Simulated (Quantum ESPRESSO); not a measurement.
## A self-consistent single point of Sc2H5 (Pmmn, 14 atoms in the cell) with Quantum ESPRESSO

Method of the run: LDA (PW92), PseudoDojo standard norm-conserving (LDA) pseudopotentials (plane waves; Quantum ESPRESSO).

Input as run:

```fortran
&CONTROL
   calculation = 'scf'
   outdir = './tmp/'
   pseudo_dir = './'
   tprnfor = .true.
   tstress = .true.
/
&SYSTEM
   ibrav = 0
   nat = 14
   ntyp = 2
   ecutwfc = 80
   occupations = 'smearing'
   smearing = 'cold'
   degauss = 0.0036749
/
&ELECTRONS
   conv_thr = 1.0d-10
/
ATOMIC_SPECIES
Sc    44.9559  Sc.upf
H      1.0080  H.upf
ATOMIC_POSITIONS {crystal}
Sc    0.500000000    0.000000000    0.089240000
Sc    0.000000000    0.500000000    0.910760000
Sc    0.000000000    0.000000000    0.576770000
Sc    0.500000000    0.500000000    0.423230000
H     0.500000000    0.500000000    0.755530000
H     0.000000000    0.000000000    0.244470000
H     0.500000000    0.659840000    0.105810000
H     0.500000000    0.340160000    0.105810000
H     0.000000000    0.840160000    0.894190000
H     0.000000000    0.159840000    0.894190000
H     0.000000000    0.658100000    0.560970000
H     0.000000000    0.341900000    0.560970000
H     0.500000000    0.841900000    0.439030000
H     0.500000000    0.158100000    0.439030000
K_POINTS {automatic}
7 4 4  0 0 0
CELL_PARAMETERS {bohr}
   6.350405744     0.000000000     0.000000000
   0.000000000    11.433183205     0.000000000
   0.000000000     0.000000000    10.911940048
```

Output (repeated stretches shortened):

```
     Message from routine setup:
     using ibrav=0 with symmetry is DISCOURAGED, use correct ibrav instead
     G-vector sticks info
     --------------------
     sticks:   dense  smooth     PW     G-vecs:    dense   smooth      PW
     Sum        1861    1861    521                76607    76607   11593

     bravais-lattice index     =            0
     lattice parameter (alat)  =       6.3504  a.u.
     unit-cell volume          =     792.2653 (a.u.)^3
     number of atoms/cell      =           14
     number of atomic types    =            2
     number of electrons       =        54.00
     number of Kohn-Sham states=           32
     kinetic-energy cutoff     =      80.0000  Ry
     charge density cutoff     =     320.0000  Ry
     scf convergence threshold =      1.0E-10
     mixing beta               =       0.7000
     number of iterations used =            8  plain     mixing
     Exchange-correlation= SLA  PW   NOGX NOGC
                           (   1   4   0   0   0   0   0)

     crystal axes: (cart. coord. in units of alat)
               a(1) = (   1.000000   0.000000   0.000000 )
               a(2) = (   0.000000   1.800386   0.000000 )
               a(3) = (   0.000000   0.000000   1.718306 )

     reciprocal axes: (cart. coord. in units 2 pi/alat)
               b(1) = (  1.000000  0.000000  0.000000 )
               b(2) = (  0.000000  0.555436  0.000000 )
               b(3) = (  0.000000  0.000000  0.581969 )

     ./Sc.upf
     Pseudo is Norm-conserving + core correction, Zval = 11.0
     Using radial grid of 1622 points,  6 beta functions with:

     ./H.upf
     Pseudo is Norm-conserving, Zval =  1.0
     Using radial grid of 1180 points,  3 beta functions with:

     atomic species   valence    mass     pseudopotential
     Sc               11.00    44.95590     Sc( 1.00)
     H                 1.00     1.00800     H ( 1.00)

      8 Sym. Ops., with inversion, found ( 4 have fractional translation)

   Cartesian axes

     site n.     atom                  positions (alat units)
         1        Sc     tau(   1) = (   0.5000000   0.0000000   0.1533416  )
         2        Sc     tau(   2) = (   0.0000000   0.9001931   1.5649643  )
         3        Sc     tau(   3) = (   0.0000000   0.0000000   0.9910673  )
         4        Sc     tau(   4) = (   0.5000000   0.9001931   0.7272386  )
         5        H      tau(   5) = (   0.5000000   0.9001931   1.2982317  )
         6        H      tau(   6) = (   0.0000000   0.0000000   0.4200743  )
         7        H      tau(   7) = (   0.5000000   1.1879669   0.1818140  )
         8        H      tau(   8) = (   0.5000000   0.6124194   0.1818140  )
         9        H      tau(   9) = (   0.0000000   1.5126125   1.5364920  )
        10        H      tau(  10) = (   0.0000000   0.2877737   1.5364920  )
        11        H      tau(  11) = (   0.0000000   1.1848342   0.9639181  )
        12        H      tau(  12) = (   0.0000000   0.6155521   0.9639181  )
        13        H      tau(  13) = (   0.5000000   1.5157452   0.7543879  )
        14        H      tau(  14) = (   0.5000000   0.2846411   0.7543879  )

     number of k points=    36  Marzari-Vanderbilt smearing, width (Ry)=  0.0037
                       cart. coord. in units 2pi/alat
        k(    1) = (   0.0000000   0.0000000   0.0000000), wk =   0.0178571
        k(    2) = (   0.0000000   0.0000000   0.1454921), wk =   0.0357143
        k(    3) = (   0.0000000   0.0000000  -0.2909843), wk =   0.0178571
   [... 33 lines left out ...]

     Dense  grid:    76607 G-vectors     FFT dimensions: (  40,  72,  64)

     Initial potential from superposition of free atoms

     starting charge      53.9908, renormalised to      54.0000

     Self-consistent Calculation

     iteration #  1     ecut=    80.00 Ry     beta= 0.70
     Davidson diagonalization with overlap
     ethr =  1.00E-02,  avg # of iterations =  2.1

     total energy              =    -398.80990940 Ry
     estimated scf accuracy    <       0.68893377 Ry

     iteration #  2     ecut=    80.00 Ry     beta= 0.70
     Davidson diagonalization with overlap
     ethr =  1.28E-03,  avg # of iterations =  4.4

     total energy              =    -398.93134139 Ry
     estimated scf accuracy    <       0.15753985 Ry

     iteration #  3     ecut=    80.00 Ry     beta= 0.70
     Davidson diagonalization with overlap
     ethr =  2.92E-04,  avg # of iterations =  4.7

     total energy              =    -398.96971188 Ry
     estimated scf accuracy    <       0.10597673 Ry

   [... 8 blocks of this kind left out ...]

     iteration # 12     ecut=    80.00 Ry     beta= 0.70
     Davidson diagonalization with overlap
     ethr =  9.12E-11,  avg # of iterations =  5.4

     total energy              =    -398.99301519 Ry
     estimated scf accuracy    <          5.7E-10 Ry

     iteration # 13     ecut=    80.00 Ry     beta= 0.70
     Davidson diagonalization with overlap
     ethr =  1.06E-12,  avg # of iterations =  6.5

     End of self-consistent calculation

          k = 0.0000 0.0000 0.0000 (  9561 PWs)   bands (ev):

   -40.8717 -40.8578 -40.4914 -40.4757 -19.8710 -19.8537 -19.8363 -19.7347
   -19.7092 -19.6928 -19.5027 -19.3953 -19.3847 -19.3568 -19.3482 -19.3284
    -0.8585   1.7889   2.0536   3.1857   3.2983   4.7583   4.7909   5.0987
     5.1528   8.8159   9.3318   9.3921   9.5324   9.5562   9.6083   9.8407

          k = 0.0000 0.0000 0.1455 (  9565 PWs)   bands (ev):

   -40.8711 -40.8576 -40.4920 -40.4760 -19.8445 -19.8317 -19.8316 -19.7329
   -19.7083 -19.6971 -19.5041 -19.4202 -19.4127 -19.3585 -19.3473 -19.3296
    -0.5707   1.2608   2.2196   3.2737   3.3954   4.1500   4.7629   5.0844
     6.0365   8.7159   8.7843   9.0849   9.2006   9.5646   9.6674   9.7632

   [... 34 blocks of this kind left out ...]

     the Fermi energy is     8.4160 ev

!    total energy              =    -398.99301519 Ry
     estimated scf accuracy    <          7.5E-11 Ry
     smearing contrib. (-TS)   =       0.00005247 Ry
     internal energy E=F+TS    =    -398.99306766 Ry

     The total energy is F=E-TS. E is the sum of the following terms:
     one-electron contribution =    -149.98619040 Ry
     hartree contribution      =      86.51508891 Ry
     xc contribution           =     -71.28313809 Ry
     ewald contribution        =    -264.23882808 Ry

     convergence has been achieved in  13 iterations

     Forces acting on atoms (cartesian axes, Ry/au):

     atom    1 type  1   force =     0.00000000    0.00000000    0.00442716
     atom    2 type  1   force =     0.00000000    0.00000000   -0.00442716
     atom    3 type  1   force =     0.00000000    0.00000000   -0.00974812
     atom    4 type  1   force =     0.00000000    0.00000000    0.00974812
     atom    5 type  2   force =     0.00000000    0.00000000   -0.00231489
     atom    6 type  2   force =     0.00000000    0.00000000    0.00231489
     atom    7 type  2   force =    -0.00000000   -0.00053553   -0.00122331
     atom    8 type  2   force =     0.00000000    0.00053553   -0.00122331
     atom    9 type  2   force =     0.00000000    0.00053553    0.00122331
     atom   10 type  2   force =     0.00000000   -0.00053553    0.00122331
     atom   11 type  2   force =     0.00000000   -0.00132095   -0.00012767
     atom   12 type  2   force =     0.00000000    0.00132095   -0.00012767
     atom   13 type  2   force =     0.00000000    0.00132095    0.00012767
     atom   14 type  2   force =     0.00000000   -0.00132095    0.00012767

     Total force =     0.015942     Total SCF correction =     0.000005

          total   stress  (Ry/bohr**3)                   (kbar)     P=      -65.93
  -0.00044868   0.00000000   0.00000000          -66.00        0.00        0.00
   0.00000000  -0.00043481   0.00000000            0.00      -63.96        0.00
   0.00000000   0.00000000  -0.00046111            0.00        0.00      -67.83

   JOB DONE.
```

The run converged in 13 iterations.

The starting cell comes from a database of computed structures (which also holds hypothetical and non-ambient phases and stackings), without a prior relaxation at this level. With a pressure of about -7 GPa the cell is away from its equilibrium volume at this level.

Cost on one core of a shared machine: roughly 6 min.
